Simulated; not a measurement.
# A slab of composition TiB2 (18 atoms a cell, 17.7 Å from the lowest to the highest atom), built from the crystal TiB2 of space group 191, at the in-plane lattice given

Method: PBE (plane waves to 420 eV, PAW).

Slab: 18 atoms; k 12x12x1, smearing 0.1 eV, dipole-corrected; 6 atoms held, the rest relaxed; symmetry of the start imposed; no spin, no spin-orbit, no U.

End structure:

```
CELL_PARAMETERS angstrom
      3.02593     0.00000     0.00000
     -1.51296     2.62053     0.00000
      0.00000     0.00000    35.00000
ATOMIC_POSITIONS crystal
  Ti 0.00000 0.00000 0.22857
  B  0.33333 0.66667 0.27470
  B  0.66667 0.33333 0.27470
  Ti 0.00000 0.00000 0.32082
  B  0.33333 0.66667 0.36695
  B  0.66667 0.33333 0.36695
  Ti 0.00000 0.00000 0.41313
  B  0.33333 0.66667 0.45917
  B  0.66667 0.33333 0.45917
  Ti 0.00000 0.00000 0.50530
  B  0.33333 0.66667 0.55132
  B  0.66667 0.33333 0.55132
  Ti 0.00000 0.00000 0.59739
  B  0.33333 0.66667 0.64355
  B  0.66667 0.33333 0.64355
  Ti 0.00000 0.00000 0.69071
  B  0.33333 0.66667 0.73370
  B  0.66667 0.33333 0.73370
```

```
Item                                                  Result
-----------------------------  -----------------------------
work function of the top face                        6.03 eV
energy released by relaxation                       0.055 eV
cost                           around 5 core-minutes (rough)
```
